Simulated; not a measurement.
Base system: BN in the zinc blende structure (space group F-43m, No. 216; a = 3.624 Å).

All numbers come from DFT with PBE, PAW potentials and a 420 eV plane-wave cutoff, without spin-orbit coupling, earlier PAW set.

For the base:

- Smallest direct gap: 8.79 eV
- Pressure: -0.01 GPa

One thing is altered: the cell is scaled by 0.9874 in all directions, atoms relaxed at fixed cell.

Problem. Predict the mean deformation potential ΔEg/Δln V of the fundamental gap, which is indirect (Γ to X), between the two cells.

Solution. The mean deformation potential ΔEg/Δln V of the indirect gap comes out as -1.0 eV.

Problem. Estimate the effect on the smallest direct gap.

Solution. The smallest direct gap goes up by 0.18 eV, from 8.79 eV to 8.97 eV.

Problem. Estimate the effect on the pressure.

Solution. The pressure grows by 15.13 GPa, from -0.01 GPa to 15.12 GPa.

The altered cell carries an imposed strain. Stability against distortions was not tested.
